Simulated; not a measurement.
The parent structure is WC (space group P-6m2, No. 187).

```
CELL_PARAMETERS angstrom
      2.91216     0.00000     0.00000
     -1.45608     2.52201     0.00000
      0.00000     0.00000     2.83623
ATOMIC_POSITIONS crystal
  W  0.00000 0.00000 0.00000
  C  0.66667 0.33333 0.50000
```

The other end (x = 1) is WB (space group P-6m2, No. 187; a hypothetical phase, not in the database extracts checked): 11.42 Å³/atom, gap zero; this end may not be an ambient phase.

Computed with r2SCAN/PAW, no spin-orbit coupling.

One thing is altered: B replaces 33.3 % of the C, ordered in a cell of 6 atoms (starting symmetry R32) and fully relaxed.

Starting cell:

```xyz
6
Lattice="-1.4715 -2.5486 2.8662 2.9429 0.0000 2.8662 -1.4715 2.5486 2.8662" Properties=species:S:1:pos:R:3 pbc="T T T"
W      0.0000     0.0000     0.0000
W      0.0000     0.0000     5.7324
W      0.0000     0.0000     2.8662
C      0.0000    -1.6991     4.2993
B     -1.4715     0.8495     4.2993
C      1.4715     0.8495     4.2993
```

**Question.** What happens to the mixing energy?

**Answer.** The mixing energy amounts to +0.02 eV/atom (to 0.01 eV only: unlike meshes or grids) (against an end that may be hypothetical).

**Question.** Estimate the effect on the mean first-shell distances.

**Answer.** The mean first-shell distances amounts to C–W 2.218 Å (end compound 2.200 Å), B–W 2.230 Å (end compound 2.276 Å).

Each cell is one ordered arrangement of few atoms, which overstates ordering effects compared with a random alloy. No phonon test of stability was made. All final runs are without spin polarisation. An odd electron count without spin: W3BC2 and WB.
